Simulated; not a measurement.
Take HgSe in the zinc blende structure (space group F-43m, No. 216; a = 6.063 Å) as the base. Axes: x, y, z lie along the cube axes.

The values are results of an electronic-structure code, LDA, PAW, cutoff 420 eV, no spin-orbit coupling, not measurements.

For the base:

| Item | Value |
|---|---|
| Shortest interatomic distance | 2.625 Å |

One thing is altered: the cell is stretched by 1.50 % along z with no lateral relaxation; the atoms relax in the strained cell.

Problem. What does the calculation give for the shortest interatomic distance and energy relative to the base after the change?

Solution. The shortest interatomic distance increases by 0.0132 Å, from 2.625 Å to 2.639 Å; the energy grows by 1.3 meV/atom.

The mesh was chosen for an insulator and is coarse for the gapless case. Stability against distortions was not tested. The final runs are not spin-polarised.
